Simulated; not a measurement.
Subject: the energy of the reaction as written. Reaction: Br (Cmce) + 8 C (graphite) → cell A. Negative: the products are lower in energy.

Cell A: a layer of C (graphite, P6₃/mmc), 9 atoms, hexagonal cell of 4.93 Å (21.0 Å²), symmetry P3m1 within 0.02 Å, 3.3 Å thick under 14 Å of vacuum, in-plane vectors held at the crystal's; planes from bottom to top: C8 | Br, its two faces unlike (dipole correction applied); added, foreign or displaced atoms, above the top plane: Br with no bond to the solid, its nearest contact Br···C 3.34 Å; spin state with PBE: net moment 0.8 μB a cell, k-point mesh 7×7×1.
```
CELL_PARAMETERS angstrom
      4.92998     0.00000     0.00000
     -2.46499     4.26949     0.00000
      0.00000     0.00000    17.67283
ATOMIC_POSITIONS crystal
  C  0.99991 0.99995 0.44212
  C  0.33333 0.16667 0.44223
  C  0.00000 0.50000 0.44240
  C  0.33337 0.66669 0.44222
  C  0.50005 0.99995 0.44212
  C  0.83331 0.16663 0.44222
  C  0.50005 0.50009 0.44212
  C  0.83331 0.66669 0.44222
  Br 0.33333 0.16667 0.63108
```

Reference: Br (Cmce), 4 atoms in the cell, k-point mesh 10×10×4 on the run's own vectors. Conventional cell: a = 6.981 Å, b = 4.147 Å, c = 8.579 Å, α = β = γ = 90.00°.

Reference: C (graphite, P6₃/mmc), 16 atoms in the cell, the relaxed perfect crystal repeated, atoms not moved again, k-point mesh 7×7×4 on the run's own vectors.

Plane-wave PAW calculations with the program, its default PAW set, cutoff 420 eV, 500 eV for r2SCAN. The structures are at rest with PBE+D3(BJ), within the held lattices; other levels are single points on them. Neutral cells; Fermi-Dirac smearing of at most 0.05 eV in the solids, energies taken to zero width. The lattices are those relaxed with PBE+D3(BJ), so at other levels the solids can be strained, which adds to the spread. A dispersion term (D3(BJ), or D4 for r2SCAN) was computed beside these levels and is taken off wherever the name lacks it. The PAW files were made for PBE and serve at the other functionals too. Space groups of crystals are read within 0.01 Å. No zero-point or thermal terms. No structure search was made; lower ones may exist. No search over spin orders was made beyond those shown. Values are for these cell sizes. Cell A has symmetry P3m1 within 0.02 Å and got no random move, so less symmetric positions, which may lie lower, weren't tried.

Problem. What value does r2SCAN give?

Solution. 1.23 eV, for Br (Cmce) + 8 C (graphite) → cell A.

Problem. How does the value move with the functional?

Solution. 
```tsv
Functional	value (eV)	less r2SCAN
PBE	0.95	-0.28
PBE+D3(BJ)	1.53	0.30
r2SCAN+D4	1.55	0.32
```

The levels shown span 0.60 eV, from PBE (0.95) to r2SCAN+D4 (1.55).
